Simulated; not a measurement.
**CdTe, carrier doping**

The parent structure is CdTe in the wurtzite structure (space group P6_3mc, No. 186; a = 4.5826 Å, c = 7.5156 Å; a cell from a computed database, its experimental status unchecked).

Carriers are added at fixed cell with a uniform background; the Fermi–Dirac width is that of 300 K.

Level of theory: PBEsol, PAW, cutoff 420 eV, no spin-orbit coupling.

Notes on the quantities. Fermi level from band edge: Fermi level relative to the doped band's edge (positive inside the band; to 0.05 eV).

```tsv
electron density (10^21 cm⁻³)	Fermi level from band edge (eV)
1	1.30
1.5	?
2	1.45
7	1.75
```

**Question.** Fit E_F = C n^s, fitted as a line in log–log form (a parabolic band gives s = 2/3) to the rows shown and predict the withheld row.

**Answer.** Least squares on the printed values gives C = 1.30 eV, s = 0.15 (largest residual 0.00 eV); this predicts 1.38 eV, and the run gives 1.40 eV, in agreement.

Carriers are added with a uniform compensating background; total energy and stress of such cells depend on the potential's zero and are not compared; many-body gap narrowing is missing at this level. No phonon test of stability was made. This is not the structure that CdTe has at room temperature and ambient pressure.
